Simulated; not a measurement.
By hand: energy of one form of GaN over another

Subject: the energy of one form of GaN over another. The value is E(A) − E(B), in meV per atom.

A: GaN (Pm-3n), 12 atoms in the cell; this is a structure built by hand that this text hasn't matched to a measured one.
```
GaN
1.0
    5.57151     0.00000     0.00000
    0.00000     5.57151     0.00000
    0.00000     0.00000     5.57151
Ga N
6 6
Cartesian
  1.39288   0.00000   2.78575
  2.78575   1.39288   0.00000
  2.78575   4.17863   0.00000
  4.17863   0.00000   2.78575
  0.00000   2.78575   4.17863
  0.00000   2.78575   1.39288
  1.39288   2.78575   0.00000
  0.00000   1.39288   2.78575
  0.00000   4.17863   2.78575
  4.17863   2.78575   0.00000
  2.78575   0.00000   4.17863
  2.78575   0.00000   1.39288
```

B: GaN (wurtzite, P6₃mc), 4 atoms in the cell. Conventional cell: a = 3.2184 Å, b = 3.2184 Å, c = 5.2432 Å, α = 90.00°, β = 90.00°, γ = 120.00°.

Method: PAW, neutral cells at 0 K with nuclei at rest, on structures from PBE. The program runs with its default PAW set. A dispersion term (D3(BJ), or D4 for r2SCAN) was computed beside these levels and is taken off wherever the name lacks it. No phonons were computed, so the higher form may be unstable once its symmetry is let go.

Total energies of the cells in eV, at zero smearing width. They compare only within one column; the weights balance every element.

| cell | atoms | weight | PBE |
|---|---|---|---|
| A: GaN (Pm-3n) | 12 | +1 | -25005.93812 |
| B: GaN (wurtzite) | 4 | −3 | -8335.83751 |

PBE: (-25005.93812) − 3 × (-8335.83751) = 1.574 eV; dividing by 12 atoms gives 131 meV/atom.

What follows from the PBE value: Against the thermal energy at 300 K, k_BT = 25.9 meV, the difference of 131.2 meV per atom is 5.1 k_BT. To turn the order at 1000 K, where k_BT = 86.2 meV, the higher one would need 1.5 k_B per atom more entropy.
